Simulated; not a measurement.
Abridged output:

```
Relaxation: its limit of steps is 50 (relax.max_steps)
Pseudopotential: Ge, paw, valence charge 14
Crystal: 2 atoms, lattice volume = 46.025 Å³
Basis set: ecut = 420 eV, 909 PW (Γ), exchange–correlation on 54×54×60 points (8 copies of the dense FFT grid, shifted against one another)
Bands: 18, of which v1, the nominal top of the filled ones, is band 14 counted from 1 (13 counted from 0)
Symmetry: 16 space group operations
k-points: 244 of 2744
Functional: x = pbe(κ = 0.804, μ = 0.2195149727645171), c = pbe(β = 0.06672455060314922)
SCF iter   1: F=—  HF=-8589.945454 eV  |F-HF|=—  |Δ(HF+E_count)|=         —  Δρ=1.37e-3  dr2=9.33e-4  ethr=1.77e-3  ⟨swp⟩=6.0  Hψ=21002  notcnv=0
SCF iter   2: F=—  HF=-8589.944927 eV  |F-HF|=—  |Δ(HF+E_count)|=   5.27e-4  Δρ=1.08e-3  dr2=5.56e-4  ethr=3.33e-6  ⟨swp⟩=2.0  Hψ=8897  notcnv=0
SCF 1 converged in 7 iterations: F = -8589.945030 eV  dr2 = 4.74e-8
relax step   1: F+E_penalty+E_count = -8589.94502961 eV  Δ(F+E_penalty+E_count) = +0.000e0 eV  max|allowed force component| = 2.776e-17 eV/Å  Δτ_max = 0.0000 Å  P = +2.465 GPa  Ω = 46.025 Å³  fix = [a, b, gamma]  reactions: a +3.395, b +3.395 GPa  (7 SCF iters, dr2 threshold 1.00e-7 eV, accepted)
[... steps on the carried basis left out ...]
relax step   3: F+E_penalty+E_count = -8589.94543417 eV  Δ(F+E_penalty+E_count) = +7.381e-9 eV  max|allowed force component| = 1.388e-17 eV/Å  Δτ_max = 0.0000 Å  P = +2.113 GPa  Ω = 46.260 Å³  energy of the carried Pulay correction = -3.857e-5 eV  fix = [a, b, gamma]  reactions: a +3.170, b +3.170 GPa  (4 SCF iters, dr2 threshold 6.50e-9 eV, accepted)
Crystal: 2 atoms, lattice volume = 46.260 Å³
SCF iter   1: F=—  HF=-8589.941933 eV  |F-HF|=—  |Δ(HF+E_count)|=         —  Δρ=5.67e-4  dr2=3.87e-6  ethr=2.31e-7  ⟨swp⟩=2.4  Hψ=30623  notcnv=0
SCF iter   2: F=—  HF=-8589.944574 eV  |F-HF|=—  |Δ(HF+E_count)|=   2.64e-3  Δρ=2.87e-4  dr2=7.87e-7  ethr=1.38e-8  ⟨swp⟩=2.0  Hψ=5374  notcnv=0
SCF 4 converged in 9 iterations: F = -8589.945469 eV  dr2 = 9.67e-14
SCF converged after 9 iterations
Free energy (F): -8589.945469 eV
Internal energy: -8589.944866 eV  (E = F + TS)
E sigma→0 (E₀):  -8589.945167 eV
Entropy (-TS):   -0.000603 eV (-0.302 meV/atom)
Fermi energy:    8.356894 eV
--- Forces (eV/Å), atoms counted from 1 ---
  atom   1  Ge    -0.00000000     0.00000000     0.00000000
  atom   2  Ge     0.00000000     0.00000000    -0.00000000
--- Stress (GPa, compression-positive) ---
        3.169760       0.000000       0.000000
        0.000000       3.169760       0.000000
        0.000000       0.000000       0.001634
  P = ⅓ Tr σ = 2.1137 GPa (21.137 kbar)
--- Relaxed structure (3 steps of the walk, 3 accepted, 1 SCFs on fresh bases) ---
  cell:  # Å, volume = 46.2597 Å³
    - [3.9722664988, 0.0, 0.0]
    - [0.0, 3.9722664988, 0.0]
    - [1.9861332494, -1.9861332494, 2.9317426514204166]
  atoms:
    - { symbol: Ge, position: [1.238020858318289e-35, -1.238020858318289e-35, -2.476041716636578e-35] }
    - { symbol: Ge, position: [0.7499999999999999, 0.75, 0.5] }
```

### Question
What was computed, and what are the main results?

### Answer
Ge, 2 atoms in the cell, with PBE, spin-orbit coupling left out. The last SCF converged to F = -8589.945469 eV, or -4294.9727 eV per atom, at a pressure of 2.11 GPa. The total energy compares only with runs of the same code, potentials and settings.

The cells carry an imposed strain or load. No phonon test of stability was made. The cell was made from Ge in the diamond structure (space group Fd-3m, No. 227) by this change: biaxial strain −2.50 %, plane normal [001], relaxed out of plane.

Keys are those of the program.
